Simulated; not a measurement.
La(Ga,In)O3: GaInLa2O6

A 20-atom cell of La(Ga,In)O3 started in the perovskite structure, site fractions Ga 0.500, In 0.500, short-range order +0.33 among the nearest mixed sites of the first mixed sublattice (0 is random, a negative value favours unlike neighbours), space group P1 at the end.

The numbers are results of PBE (plane waves to 420 eV, PAW), not measurements. No spin–orbit coupling; PBE gaps are too small against experiment. Its k-point mesh 4×4×3, Fermi–Dirac width 0.01 eV.

```
Item                                                                                              Value
---------------------------------------------------------  --------------------------------------------
volume per atom                                                                                13.44 Å³
La–O bonds (within 1.22 times the sum of covalent radii)   2.616 Å on average, from 2.395 to 2.973 (32)
In–La bonds (within 1.22 times the sum of covalent radii)  3.587 Å on average, from 3.401 to 3.841 (16)
Ga–La bonds (within 1.22 times the sum of covalent radii)  3.476 Å on average, from 3.236 to 3.782 (16)
Ga–O bonds (within 1.22 times the sum of covalent radii)   2.061 Å on average, from 1.978 to 2.133 (12)
PBE gap over the mesh and listed points off it                                                  2.91 eV
```

```yaml
crystal:
  lattice:
    - [4.01016, 4.00893, 0.00039]
    - [-4.13842, 4.13765, -0.03890]
    - [0.03861, -0.03870, 8.10253]
  atoms:
    - { symbol: La, position: [0.01504, 0.04919, 0.01420] }
    - { symbol: La, position: [0.98912, 0.94720, 0.48970] }
    - { symbol: La, position: [0.48941, 0.54890, 0.01387] }
    - { symbol: La, position: [0.51502, 0.44681, 0.48921] }
    - { symbol: Ga, position: [0.50226, 0.99808, 0.25160] }
    - { symbol: In, position: [0.50163, 0.99803, 0.75164] }
    - { symbol: Ga, position: [0.00231, 0.49854, 0.25155] }
    - { symbol: In, position: [0.00168, 0.49815, 0.75166] }
    - { symbol: O, position: [0.59844, 0.96590, 0.01759] }
    - { symbol: O, position: [0.40461, 0.03017, 0.48518] }
    - { symbol: O, position: [0.90493, 0.46547, 0.01776] }
    - { symbol: O, position: [0.09862, 0.53040, 0.48542] }
    - { symbol: O, position: [0.21375, 0.78954, 0.20229] }
    - { symbol: O, position: [0.19044, 0.80717, 0.80748] }
    - { symbol: O, position: [0.79005, 0.20612, 0.30042] }
    - { symbol: O, position: [0.81021, 0.19106, 0.69371] }
    - { symbol: O, position: [0.29021, 0.29006, 0.20268] }
    - { symbol: O, position: [0.31091, 0.30596, 0.80887] }
    - { symbol: O, position: [0.71383, 0.70638, 0.30036] }
    - { symbol: O, position: [0.69101, 0.68984, 0.69523] }
```
